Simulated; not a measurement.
Worked example: self-consistent single point of a (110) slab of GaSb (cut from a parent of space group no. 216; 16 atoms in the cell) in the unnamed code.

Method of the run: PBE, PAW files (plane waves; the unnamed code).

The change in words: vacuum of 5 angstrom (first run: 16 Å). Reference geometry:
```
CELL_PARAMETERS angstrom
      6.10346     0.00000     0.00000
      0.00000     8.63159     0.00000
      0.00000     0.00000    22.50950
ATOMIC_POSITIONS crystal
  Ga 0.00000 0.62500 0.45181
  Ga 0.50000 0.37500 0.35541
  Ga 0.50000 0.87500 0.35541
  Ga 0.00000 0.12500 0.45181
  Ga 0.00000 0.12500 0.64460
  Ga 0.50000 0.87500 0.54820
  Ga 0.50000 0.37500 0.54820
  Ga 0.00000 0.62500 0.64460
  Sb 0.75000 0.62500 0.35541
  Sb 0.25000 0.87500 0.45181
  Sb 0.25000 0.37500 0.45181
  Sb 0.75000 0.12500 0.35541
  Sb 0.75000 0.12500 0.54820
  Sb 0.25000 0.37500 0.64460
  Sb 0.25000 0.87500 0.64460
  Sb 0.75000 0.62500 0.54820
```

Reference input (self-consistent single point, DFT, PBE, plane waves, PAW files): basis.ecutwfc = 420 eV; kpoints.mp_grid.grid = 5 3 1; hamiltonian.xc = pbe; hamiltonian.pseudopotentials = {kind: paw} (the program's default PAW files); scf.occupations.method = fermi_dirac; scf.occupations.width = 0.136 eV. This run's input differs from it in these lines:

Unnamed-code input:
```diff
@@ -4,20 +4,20 @@
     - [0.000000, 8.631590, 0.000000]
-    - [0.000000, 0.000000, 22.509500]
+    - [0.000000, 0.000000, 11.509522]
   atoms:
-    - { symbol: Ga, position: [0.000000, 0.625000, 0.451805] }
-    - { symbol: Ga, position: [0.500000, 0.375000, 0.355405] }
-    - { symbol: Ga, position: [0.500000, 0.875000, 0.355405] }
-    - { symbol: Ga, position: [0.000000, 0.125000, 0.451805] }
-    - { symbol: Ga, position: [0.000000, 0.125000, 0.644595] }
-    - { symbol: Ga, position: [0.500000, 0.875000, 0.548200] }
-    - { symbol: Ga, position: [0.500000, 0.375000, 0.548200] }
-    - { symbol: Ga, position: [0.000000, 0.625000, 0.644595] }
-    - { symbol: Sb, position: [0.750000, 0.625000, 0.355405] }
-    - { symbol: Sb, position: [0.250000, 0.875000, 0.451805] }
-    - { symbol: Sb, position: [0.250000, 0.375000, 0.451805] }
-    - { symbol: Sb, position: [0.750000, 0.125000, 0.355405] }
-    - { symbol: Sb, position: [0.750000, 0.125000, 0.548200] }
-    - { symbol: Sb, position: [0.250000, 0.375000, 0.644595] }
-    - { symbol: Sb, position: [0.250000, 0.875000, 0.644595] }
-    - { symbol: Sb, position: [0.750000, 0.625000, 0.548200] }
+    - { symbol: Ga, position: [0.000000, 0.625000, 0.405744] }
+    - { symbol: Ga, position: [0.500000, 0.375000, 0.217211] }
+    - { symbol: Ga, position: [0.500000, 0.875000, 0.217211] }
+    - { symbol: Ga, position: [0.000000, 0.125000, 0.405744] }
+    - { symbol: Ga, position: [0.000000, 0.125000, 0.782789] }
+    - { symbol: Ga, position: [0.500000, 0.875000, 0.594266] }
+    - { symbol: Ga, position: [0.500000, 0.375000, 0.594266] }
+    - { symbol: Ga, position: [0.000000, 0.625000, 0.782789] }
+    - { symbol: Sb, position: [0.750000, 0.625000, 0.217211] }
+    - { symbol: Sb, position: [0.250000, 0.875000, 0.405744] }
+    - { symbol: Sb, position: [0.250000, 0.375000, 0.405744] }
+    - { symbol: Sb, position: [0.750000, 0.125000, 0.217211] }
+    - { symbol: Sb, position: [0.750000, 0.125000, 0.594266] }
+    - { symbol: Sb, position: [0.250000, 0.375000, 0.782789] }
+    - { symbol: Sb, position: [0.250000, 0.875000, 0.782789] }
+    - { symbol: Sb, position: [0.750000, 0.625000, 0.594266] }
 basis:
```

Log, with long lists cut:

```
SCF iter   1: F=—  HF=-82138.900610 eV  |F-HF|=—  |Δ(HF+E_count)|=         —  Δρ=2.61e-2  dr2=3.91e0  ethr=3.10e-3  ⟨swp⟩=6.0  Hψ=3159  notcnv=0  defer=2
all-band conjugate gradients solve this SCF's bands
preconditioner: auto → LDOS
SCF iter   2: F=—  HF=-82138.351074 eV  |F-HF|=—  |Δ(HF+E_count)|=   5.50e-1  Δρ=7.82e-3  dr2=5.20e-1  ethr=1.75e-3  ⟨swp⟩=3.0  Hψ=1498  notcnv=0  defer=27
   [... lines left out ...]
SCF iter   7: F=—  HF=-82138.189651 eV  |F-HF|=—  |Δ(HF+E_count)|=   2.98e-5  Δρ=3.56e-5  dr2=9.30e-6  ethr=6.34e-8  ⟨swp⟩=2.2  Hψ=1341  notcnv=0  defer=27
SCF iter   8: F=—  HF=-82138.189708 eV  |F-HF|=—  |Δ(HF+E_count)|=   5.77e-5  Δρ=1.92e-5  dr2=1.97e-6  ethr=4.15e-9  ⟨swp⟩=2.0  Hψ=1520  notcnv=0  defer=27
SCF iter   9: F=—  HF=-82138.189708 eV  |F-HF|=—  |Δ(HF+E_count)|=   2.67e-7  Δρ=4.37e-6  dr2=1.77e-7  ethr=8.80e-10  ⟨swp⟩=2.0  Hψ=1256  notcnv=0  defer=27
SCF iter  10: F=-82138.189708 eV  HF=-82138.189708 eV  |F-HF|=1.75e-9  |Δ(HF+E_count)|=   7.71e-8  Δρ=1.38e-6  dr2=1.82e-8  ethr=4.46e-11  ⟨swp⟩=12.5  Hψ=3943  notcnv=0
SCF 1 converged in 10 iterations: F = -82138.189708 eV  dr2 = 1.82e-8
Free energy (F): -82138.189708 eV
Internal energy: -82137.786235 eV  (E = F + TS)
E sigma→0 (E₀):  -82137.987972 eV
Entropy (-TS):   -0.403473 eV (-25.217 meV/atom)
Fermi energy:    4.681729 eV
--- Forces (eV/Å), atoms counted from 1 ---
  atom   1  Ga    -0.16653919     0.00000000     0.03730517
  atom   2  Ga     0.37215922     0.00000000     0.60523471
  atom   3  Ga     0.37215922     0.00000000     0.60523471
  atom   4  Ga    -0.16653919     0.00000000     0.03730517
  atom   5  Ga     0.37215922    -0.00000000    -0.60523471
  atom   6  Ga    -0.16653919    -0.00000000    -0.03730517
  atom   7  Ga    -0.16653919    -0.00000000    -0.03730517
  atom   8  Ga     0.37215922    -0.00000000    -0.60523471
   [... lines left out ...]
  atom  16  Sb    -0.29814690     0.00000000     0.38607176
--- Stress (GPa, compression-positive) ---
        0.806312      -0.000000       0.000000
       -0.000000       1.441325       0.000000
        0.000000       0.000000       2.043573
  P = ⅓ Tr σ = 1.4304 GPa (14.304 kbar)
  The stress holds the Pulay correction. Without it, at fixed plane waves, as pw.x and ABINIT print it: P = 1.4128 GPa
```

The run converged in 10 iterations. Against the reference run the free energy goes up by 3.7 meV/atom and the largest force goes from 0.957 to 1.027 eV/Å.

The starting cell comes from a database of computed structures (which also holds hypothetical and non-ambient phases and stackings), without a prior relaxation at this level. The slab is cut from that crystal, and its faces are unrelaxed. Its lattice was rescaled in the plane by a random factor within 2.5 % of one. Spin-orbit coupling is off. Forces in this geometry exceed 1 eV/Å.
